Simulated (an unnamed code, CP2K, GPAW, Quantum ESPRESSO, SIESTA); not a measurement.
**Code comparison for CsI (Pm-3m, 2 atoms in the cell)**

Relaxation of cell and atoms.

```yaml
crystal:
  lattice:
    - [4.57000, 0.00000, 0.00000]
    - [0.00000, 4.57000, 0.00000]
    - [0.00000, 0.00000, 4.57000]
  atoms:
    - { symbol: Cs, position: [0.00000, 0.00000, 0.00000] }
    - { symbol: I, position: [0.50000, 0.50000, 0.50000] }
```

Shared settings, as the unnamed code writes them: kpoints.mp_grid.grid = 4 4 4; scf.occupations.method = fermi_dirac; scf.occupations.width = 0.01 eV. Potentials and cutoffs stand in the table.

| code | model | final volume (Å³/atom) | gap on the mesh (eV) | cutoff |
|---|---|---|---|---|
| unnamed code | PBE, default PAW files | 50.86 | 3.683 | 420 eV |
| GPAW | PBE, GPAW PAW datasets PBE (gpaw-data 1.0.1) | 50.73 | 3.694 | 550 eV |
| SIESTA | GGA PBE, numerical atomic orbitals DZP, PseudoDojo PBE standard norm-conserving potentials (rewritten from UPF to PSML) | 52.48 | 3.402 | grid 300 Ry |
| CP2K | PBE, GPW, DZVP-MOLOPT-SR-GTH basis, GTH-PBE potentials (GTH_POTENTIALS) | 51.25 | 3.620 | grid 500 Ry |
| Quantum ESPRESSO | PBE, SSSP 1.1.2 efficiency (PBE) pseudopotentials | 50.67 | 3.691 | 40 Ry |

Gaps are read on the mesh.

On the unnamed code's run: spin-orbit coupling is off.

The spread over the programs that give each value: final volume within 1.81 Å³/atom; gap on the mesh within 0.292 eV.

SIESTA and CP2K use small atom-centred bases, whose incompleteness enters pressures, forces and empty levels differently from a plane-wave cutoff. The programs treat the finite-basis stress differently while the cell relaxes: the unnamed code adds an estimate of it. GPAW's relaxation stopped with a pressure of 0.056 GPa left (force threshold 0.05 eV/Å). CsI is soft, so this alone can shift the volume by as much as the plane-wave programs differ, and their order in volume means little.

The starting cell has typed, rounded lattice constants, without a prior relaxation at this level.

Keys are those of the unnamed code.
